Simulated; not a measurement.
# bcc W (0 0 1) on zinc-blende InAs (0 0 1) (film strained to the substrate, started from cuts of the bulks and a machine-learned relaxation; slabs As5In6 and W12, which can lie off the formulas)

A periodic stack without vacuum, bcc W (0 0 1) on zinc-blende InAs (0 0 1) (film strained to the substrate, started from cuts of the bulks and a machine-learned relaxation; slabs As5In6 and W12, which can lie off the formulas): substrate slab As5In6, film W12, surface cells [[1, 0], [1, 1]] and [[-1, 1], [-1, -1]], film strained by -2.9 and -2.9 %, outermost planes In/In and W/W as cut, which need not be the usual terminations and can put a slab off its formula.

The start was prepared with a machine-learned potential, and the result is one local minimum, with the in-plane cell held and forces under 0.04 eV/Å; the substrate's surfaces have rearranged: at both interfaces an As atom has moved outwards past the In plane that was outermost as cut, so As now lies nearest to the W.

Computed with PBE (plane waves to 420 eV, PAW). No spin–orbit coupling; the runs are not spin-polarised. Its k-point mesh 7×7×1, Fermi–Dirac width 0.05 eV.

```
Property                                                                                  Result
-------------------------------------------------------------------------------  ---------------
interface area                                                                           19.1 Å²
period                                                                                   25.99 Å
heights between the nearest atoms of the two slabs at the two interfaces         1.48 and 1.48 Å
As–W contacts across the interfaces within 1.22 times the sum of covalent radii  10, mean 2.74 Å
In–W contacts across the interfaces within 1.22 times the sum of covalent radii   8, mean 3.12 Å
```

```
In6W12As5
1.0
    4.37416     0.00342    -0.03403
   -0.00117     4.36503     0.27903
   -2.02248     2.72406    26.23277
As In W
5 6 12
Cartesian
  1.13317   0.60575   0.71666
 -1.01325   2.31790   8.32838
  1.14982   4.69839   5.35004
  1.21449   4.02670  15.92737
  1.19586   4.30398  11.55090
 -1.05051   4.79450   3.78832
  3.32478   2.74481   1.54590
 -1.00395   4.40196  10.00978
  1.16199   2.41656   6.76988
 -0.97540   6.25436  15.36291
  1.19852   2.02015  12.99342
  1.23816   3.83032  19.00909
 -0.94952   6.01428  19.12809
  1.22751   6.11279  17.57582
 -0.95965   3.92870  17.42573
  1.26038   3.63029  22.21488
 -0.92685   5.81148  22.36937
  1.24905   5.91128  20.77665
 -0.93755   3.72769  20.65157
  1.28419   3.42859  25.40400
 -0.90325   5.60667  25.60750
  1.27227   5.70751  24.01905
 -0.91396   3.52635  23.85803
```
